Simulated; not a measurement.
Cell and atoms of liquid or glassy (it is in mid-quench) Al₃₀O₄₈H₆: The frame is taken from the quench, at a set temperature of 1350 K (mean kinetic temperature of the ramp that ends there 1514 K), run with the CHGNet potential and a short-range wall. O atoms were pushed apart under 1.9 Å during the dynamics, to hinder bonds among them. The volume is set by the preparation, not predicted. It is a model cell: composition and starting density were chosen by hand, and all elements were melted together. The stretch lasted under a few ps.

```xyz
84
Lattice="9.6205 0.0000 0.0000 0.0000 9.6205 0.0000 0.0000 0.0000 9.6205" Properties=species:S:1:pos:R:3 pbc="T T T"
Al     2.0120     7.8221     3.5962
Al     3.7244     0.7064     8.9191
Al     9.2601     5.6872     3.8046
Al     6.5043     5.3434     5.2983
Al     1.3882     1.2393     4.6312
Al     4.2488     3.5002     7.4320
Al     1.1942     1.6604     7.9396
Al     5.5609     0.7529     6.1858
Al     6.9037     4.8926     8.2724
Al     7.9493     3.6950     1.4852
Al     3.0390     3.1899     0.8130
Al     4.9944     5.6989     0.1813
Al     7.9821     1.5138     4.4863
Al     2.0920     7.7360     9.1732
Al     1.4035     0.3346     1.5100
Al     8.4594     1.2391     9.3755
Al     1.6101     4.5607     2.3244
Al     0.4548     3.9563     8.9634
Al     4.3628     7.8124     5.0296
Al     0.2040     3.7925     5.5648
Al     0.9319     8.7373     6.8051
Al     7.9657     8.8940     2.6287
Al     5.1882     7.7065     7.8564
Al     2.5362     6.3173     6.1763
Al     6.2482     1.3395     1.6115
Al     7.5156     7.8483     5.2880
Al     9.2164     6.3332     6.9884
Al     4.7514     5.7568     3.2988
Al     4.7498     8.2505     1.5492
Al     3.2031     3.8000     4.7453
O      8.3085     4.5749     5.0386
O      1.0332     8.1122     0.9988
O      0.6963     5.6578     5.5506
O      9.5510     2.1544     4.9148
O      1.4469     3.8605     4.2127
O      6.6438     2.0825     5.6103
O      6.3234     8.9587     1.7342
O      3.7493     7.3978     6.6322
O      6.0590     6.4285     8.7493
O      4.7204     0.0546     4.8175
O      1.5358     9.5782     3.3076
O      1.1721     6.3812     2.7969
O      3.3109     6.0562     4.3509
O      4.4024     2.1405     1.8159
O      6.6113     4.0902     0.2620
O      2.3644     9.1853     8.1111
O      5.5633     4.2523     3.8921
O      3.9967     4.1050     9.1380
O      2.4727     2.0616     9.1156
O      6.2005     8.7275     6.5293
O      1.0957     7.1426     7.7133
O      1.9726     2.2041     1.8382
O      9.1812     8.1775     6.1443
O      7.2540     1.9095     2.9518
O      3.2821     1.8597     4.5650
O      5.7326     6.7783     4.7537
O      0.6049     3.2376     7.1668
O      5.5103     6.3836     1.7051
O      8.9457     0.4515     1.5967
O      9.5266     0.3780     8.3551
O      3.4914     0.0428     1.1444
O      6.7301     1.3095     9.5235
O      8.7728     5.3034     8.4930
O      7.5560     6.4903     6.4376
O      3.5062     6.7637     9.5790
O      1.6636     4.3239     0.4943
O      3.4083     4.5834     2.4270
O      8.2510     7.2475     3.3982
O      7.5688     9.4301     4.4182
O      3.7652     7.9613     3.0262
O      5.9737     4.3605     6.7946
O      2.1206     8.0622     5.2770
O      1.6224     0.8100     6.3461
O      9.3426     4.6259     2.4737
O      4.7322     1.9154     7.5790
O      8.9617     2.8629     0.2924
O      3.1190     4.4656     6.4545
O      5.1675     9.0258     8.9644
H      6.4835     3.0119     5.9215
H      6.0543     0.1860     9.3500
H      4.0441     0.9082     4.6733
H      0.8896     7.2919     1.3536
H      2.7455     1.8617     2.4731
H      4.5963     2.5247     2.7742
```

Method: PBE, scalar-relativistic without spin-orbit coupling (plane waves to 420 eV, PAW). Sampling: the zone centre alone; Fermi-Dirac width 0.1 eV; no spin polarisation.

**Question.** What static pressure (without the ions' kinetic part) does the frame have on this sampling and cutoff?

**Answer.** -1.37 GPa

**Question.** Give the DFT forces beside those of the CHGNet potential, and the mean absolute difference of the components.

**Answer.** 
| atom | Fx | Fy | Fz | Fx CHGNet | Fy CHGNet | Fz CHGNet |
|---|---|---|---|---|---|---|
| Al1 | 1.12 | -1.30 | -1.49 | 0.73 | -1.05 | -1.47 |
| Al2 | -0.68 | -2.16 | 0.02 | -0.53 | -1.37 | 0.30 |
| Al3 | 0.71 | 2.80 | 0.61 | 0.57 | 2.41 | 1.01 |
| Al4 | 1.56 | -3.61 | 0.38 | 1.54 | -3.33 | -0.02 |
| Al5 | 3.58 | -0.57 | 0.20 | 3.49 | -0.72 | 0.04 |
| Al6 | 0.34 | 3.70 | 1.71 | 0.15 | 3.80 | 1.48 |
| Al7 | 0.86 | -3.04 | -3.58 | 0.54 | -2.35 | -2.73 |
| Al8 | 0.15 | 0.00 | 0.55 | 0.04 | 0.13 | 0.28 |
| Al9 | 1.77 | 1.01 | 0.44 | 1.47 | 0.65 | 0.34 |
| Al10 | 0.32 | 1.33 | 1.17 | 0.15 | 1.28 | 0.91 |
| Al11 | 2.95 | 1.91 | -0.55 | 2.51 | 1.54 | -0.59 |
| Al12 | -3.94 | -2.61 | 2.88 | -3.69 | -2.72 | 2.61 |
| Al13 | -1.45 | 0.61 | 0.30 | -1.31 | 0.50 | 0.50 |
| Al14 | 0.84 | -0.22 | -0.69 | 0.52 | -0.25 | -0.73 |
| Al15 | 0.25 | -0.72 | 1.94 | 0.29 | -0.69 | 1.63 |
| Al16 | 0.00 | -1.65 | 2.70 | 0.17 | -1.10 | 2.26 |
| Al17 | -0.82 | 2.09 | 2.09 | -0.51 | 1.83 | 1.81 |
| Al18 | -2.14 | 2.24 | -0.95 | -1.87 | 1.51 | -1.07 |
| Al19 | -2.11 | 2.55 | -2.23 | -1.89 | 2.33 | -1.99 |
| Al20 | 0.67 | 1.36 | -1.81 | 0.58 | 1.28 | -1.65 |
| Al21 | 4.44 | 2.24 | -0.06 | 4.13 | 2.21 | 0.03 |
| Al22 | -0.71 | -0.93 | 0.44 | -0.63 | -0.95 | 0.47 |
| Al23 | 0.13 | 0.05 | -2.18 | 0.01 | -0.18 | -1.91 |
| Al24 | -2.78 | -1.22 | -3.02 | -2.98 | -1.33 | -2.51 |
| Al25 | -2.18 | -0.97 | 1.25 | -2.26 | -0.92 | 0.78 |
| Al26 | 0.83 | 2.10 | 0.71 | 0.80 | 1.69 | 0.54 |
| Al27 | 0.96 | 1.58 | -0.78 | 1.02 | 1.20 | -0.77 |
| Al28 | -1.29 | -0.66 | -2.14 | -0.90 | -0.87 | -2.09 |
| Al29 | -2.27 | -1.07 | 0.34 | -1.98 | -0.85 | 0.20 |
| Al30 | -0.41 | 0.40 | -2.55 | -0.16 | 0.03 | -2.02 |
| O31 | -1.92 | -0.11 | -1.22 | -1.67 | -0.01 | -1.04 |
| O32 | 1.73 | 4.91 | -4.02 | 1.70 | 5.18 | -4.04 |
| O33 | -0.03 | 0.91 | 2.61 | 0.03 | 0.93 | 2.29 |
| O34 | -2.22 | -1.84 | -0.87 | -2.22 | -1.59 | -0.75 |
| O35 | 1.72 | -0.67 | -0.77 | 1.68 | -0.81 | -0.69 |
| O36 | 0.69 | -1.03 | 0.37 | 0.72 | -1.04 | 0.35 |
| O37 | 1.64 | 2.82 | 1.17 | 1.90 | 2.80 | 1.18 |
| O38 | 5.06 | -0.02 | 4.15 | 4.88 | 0.17 | 3.65 |
| O39 | 1.22 | 0.40 | -2.82 | 1.27 | 0.78 | -3.00 |
| O40 | 0.06 | -0.79 | 0.84 | 0.13 | -0.97 | 0.75 |
| O41 | -1.36 | 0.90 | -0.32 | -1.34 | 0.85 | -0.55 |
| O42 | 0.10 | 0.68 | 0.97 | 0.17 | 0.76 | 0.79 |
| O43 | 0.26 | -0.91 | 3.11 | 0.42 | -0.58 | 3.00 |
| O44 | 3.99 | 0.69 | 1.65 | 3.98 | 0.52 | 1.74 |
| O45 | 0.95 | 0.64 | 0.88 | 0.91 | 0.70 | 0.71 |
| O46 | 1.48 | 0.33 | 2.75 | 1.55 | 0.39 | 2.81 |
| O47 | 0.12 | 1.52 | 2.11 | -0.18 | 1.66 | 2.28 |
| O48 | 1.95 | 0.66 | -0.48 | 2.02 | 0.64 | -0.49 |
| O49 | -0.57 | -1.02 | -1.83 | -0.41 | -1.25 | -1.83 |
| O50 | -0.30 | -0.53 | 1.53 | -0.16 | -0.61 | 1.64 |
| O51 | 1.16 | -1.77 | 1.24 | 0.98 | -1.60 | 1.23 |
| O52 | -0.47 | -2.19 | 2.93 | -0.64 | -2.32 | 2.88 |
| O53 | -3.56 | -1.09 | -1.35 | -3.58 | -1.25 | -1.42 |
| O54 | -0.36 | 2.09 | -3.09 | -0.17 | 1.78 | -2.56 |
| O55 | -1.85 | 3.45 | -0.17 | -1.86 | 3.24 | -0.28 |
| O56 | 1.22 | 0.91 | -1.40 | 0.80 | 0.73 | -1.18 |
| O57 | 0.27 | -0.33 | 4.62 | 0.20 | -0.19 | 4.02 |
| O58 | -0.88 | 0.61 | 1.23 | -1.03 | 0.73 | 1.24 |
| O59 | 0.98 | -0.48 | -1.19 | 0.84 | -0.60 | -1.09 |
| O60 | 0.39 | 2.00 | -0.05 | 0.36 | 1.60 | -0.20 |
| O61 | -1.56 | -0.38 | -2.63 | -1.56 | -0.75 | -2.53 |
| O62 | -0.54 | -0.98 | 0.21 | -0.49 | -1.24 | 0.54 |
| O63 | 0.32 | -1.38 | -1.02 | 0.25 | -1.09 | -0.86 |
| O64 | -1.65 | -1.86 | -0.10 | -1.49 | -1.65 | 0.03 |
| O65 | 0.46 | 1.28 | -0.41 | 0.42 | 1.58 | -0.36 |
| O66 | -1.10 | 0.87 | 0.18 | -1.09 | 0.76 | 0.52 |
| O67 | -0.75 | -1.76 | -1.21 | -0.71 | -1.40 | -1.11 |
| O68 | 0.02 | -0.46 | 1.32 | -0.08 | -0.09 | 1.05 |
| O69 | 0.88 | 0.77 | -1.64 | 0.69 | 0.68 | -1.54 |
| O70 | 0.64 | -0.30 | 0.64 | 0.71 | -0.52 | 0.62 |
| O71 | -0.42 | -0.65 | 1.07 | -0.50 | -0.37 | 0.99 |
| O72 | -1.18 | -0.40 | 1.40 | -0.88 | -0.47 | 1.41 |
| O73 | -1.55 | 0.75 | -0.08 | -1.51 | 0.69 | 0.17 |
| O74 | -3.39 | -3.52 | -3.35 | -3.06 | -3.46 | -3.44 |
| O75 | 0.00 | -4.67 | -0.65 | 0.20 | -4.74 | -0.71 |
| O76 | 1.04 | -0.43 | -1.41 | 0.99 | -0.28 | -1.04 |
| O77 | 0.48 | -0.76 | -0.14 | 0.56 | -0.46 | -0.42 |
| O78 | 0.11 | 2.45 | 1.21 | 0.28 | 2.22 | 1.15 |
| H79 | 0.03 | -0.15 | 0.15 | 0.01 | -0.16 | 0.13 |
| H80 | -0.39 | -0.45 | -1.40 | -0.57 | -0.25 | -1.43 |
| H81 | -0.64 | -0.33 | -0.73 | -0.74 | 0.02 | -0.63 |
| H82 | -0.98 | -4.14 | 3.24 | -0.78 | -4.25 | 3.24 |
| H83 | -1.44 | 0.63 | -0.79 | -1.36 | 0.90 | -0.78 |
| H84 | -0.59 | -0.11 | -2.15 | -0.57 | -0.05 | -2.09 |
(forces in eV/Å)
Mean absolute difference 0.174 eV/Å against an r.m.s. DFT component of 1.71 eV/Å.
